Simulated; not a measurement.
C (P6_3/mmc, hexagonal diamond or lonsdaleite, not graphite), the program with PBE, rigid bands: Condition of this run: biaxial stress in the c plane of 33 GPa (compression positive) (the target of the relaxation). band gap 3.03 eV, N_c = 1.17e19 cm⁻³ and N_v = 2.03e19 cm⁻³ at 300 K, conductivity masses along z (a = (2.44, 0.00, 0.00) Å; b = (-1.22, 2.12, 0.00) Å; c = (0.00, 0.00, 4.16) Å) of 0.280 mₑ (electrons) and 0.732 mₑ (holes). Take k_BT = 0.02585 eV.

**Question.** What thermal injection velocity √(2k_BT/πm) limits a ballistic channel along the direction named?

**Answer.** 1.02e7 cm/s for electrons and 6.29e6 cm/s for holes, a ratio of √(m_h/m_e) = 1.62, for dilute carriers.

**Question.** What built-in voltage has an abrupt junction with N_A = 1e17 and N_D = 1e18 cm⁻³, all dopants ionised?

**Answer.** V_bi = E_g/e − (k_BT/e) ln(N_c N_v/(N_A N_D)) = 3.03 − 0.02585 × 7.77 = 2.83 V. It follows the computed gap one for one.

**Question.** Find the intrinsic carrier density and the intrinsic Fermi level.

**Answer.** n_i = √(N_c N_v) exp(−E_g/2k_BT) = 1.54e19 × exp(−58.60) = 5.5e-7 cm⁻³. The level lies (k_BT/2) ln(N_v/N_c) = 7 meV from mid-gap (positive towards the conduction band). Each 0.1 eV added to the gap lowers n_i by a factor of 6.9.

Rigid, parabolic bands with the computed gap; masses take one relaxation time for all states. Spin-orbit coupling is left out. Geometry: cell and atoms relaxed with PBEsol.
